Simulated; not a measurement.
The reference is ZnTe in the zinc blende structure (space group F-43m, No. 216; a = 6.179 Å).

(Cell as relaxed with PBE.)

Levels (PAW, earlier PAW set): PBE (420 eV, scalar-relativistic without spin-orbit coupling); PBEsol (420 eV, without spin-orbit coupling).

Each level relaxes its own structure.

```
base                      PBE    PBEsol
-------------------  --------  --------
volume per atom      29.49 Å³  27.90 Å³
lattice parameter a   6.179 Å   6.066 Å
band gap              1.07 eV   1.23 eV
```

Perturbation: the cell is scaled by 1.0078 in all directions; the atoms relax in the strained cell.

| quantity | PBE | PBEsol |
|---|---|---|
| shift of the gap caused by the change | -0.10 eV | [?] |
| electron mass (principal values) | 0.072 mₑ (at Γ) | [?] |
| mean gap deformation potential ΔEg/Δln V | -4.5 eV | [?] |
| pressure | -0.95 GPa | [?] |

**Question.** Given the PBE results, estimate those of PBEsol.

**Answer.** 
- shift of the gap caused by the change, PBEsol: -0.11 eV
- electron mass (principal values), PBEsol: 0.078 mₑ (at Γ)
- mean gap deformation potential ΔEg/Δln V, PBEsol: -4.7 eV
- pressure, PBEsol: -1.11 GPa

PBE's pressure lies 0.16 GPa above PBEsol's. Neither level is exact; PBEsol is the comparison here, not a measurement.

Spin-orbit coupling, missing from the scalar runs, can matter with Te. Effective masses come from finite differences of ±0.01 Å⁻¹. One number stands for values within 4 % of each other. Whether these cells are dynamically stable was not tested.
